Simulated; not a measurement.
Take YP in the rock salt structure (space group Fm-3m, No. 225; a = 5.683 Å) as the base. Axes: x, y, z lie along the cube axes.

The values are results of r2SCAN (PAW, no spin-orbit coupling), not measurements.

Before the change:

* **Shortest interatomic distance**: 2.842 Å

It is then changed as follows: biaxial strain −1.83 %, plane normal [110], relaxed out of plane (Cartesian); in-plane vectors clamped, the third vector and the atoms free.

Question: What does the calculation give for the energy relative to the base after the change?

Answer: The energy grows by 9.5 meV/atom.

Question: Estimate the effect on the shortest interatomic distance.

Answer: The shortest interatomic distance drops by 0.052 Å to 2.790 Å.

Without a gap, meshes like the base's 14×14×14 leave anisotropic stresses uncertain by several tenths of a GPa, and small strain energies with them. No phonon test of stability was made. The final runs are not spin-polarised.
